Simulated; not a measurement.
**ZnCu2GeS4, pressure series**

The reference is ZnCu$_{2}$GeS$_{4}$ (space group I-4, No. 82; a = 5.3598 Å, c = 10.6502 Å).

Cell and atoms are relaxed at each pressure.

The values are results of PBE (plane waves to 420 eV, PAW, no SOC), not measurements.

```tsv
change	band gap	electron mass	c/a ratio	hole mass
base	0.47 eV	0.10 mₑ along c, 0.11 mₑ across (at Γ)	1.987	0.12 mₑ along c, 0.94 mₑ across (at Γ)
pressure 0.9 GPa	0.52 eV	0.11 mₑ along c, 0.12 mₑ across (at Γ)	1.987	0.12 mₑ along c, 0.92 mₑ across (at Γ)
pressure 2.1 GPa	0.58 eV	0.12 mₑ along c, 0.13 mₑ across (at Γ)	1.987	0.13 mₑ along c, 0.89 mₑ across (at Γ)
pressure 4.5 GPa	0.70 eV	0.13 mₑ along c, 0.14 mₑ across (at Γ)	1.987	0.15 mₑ along c, 0.83 mₑ across (at Γ)
pressure 9 GPa	0.89 eV	0.16 mₑ (at Γ)	1.989	0.18 mₑ along c, 0.78 mₑ across (at Γ)
pressure 15 GPa	1.11 eV	–	1.989	–
```

Load acts through the strain it causes; cell and atoms are relaxed under it. Masses are band curvatures over ±0.01 Å⁻¹ around the edge. Whether these cells are dynamically stable was not tested. Competing high-pressure phases were not computed. The final runs are not spin-polarised.

The program is a first-principles code.
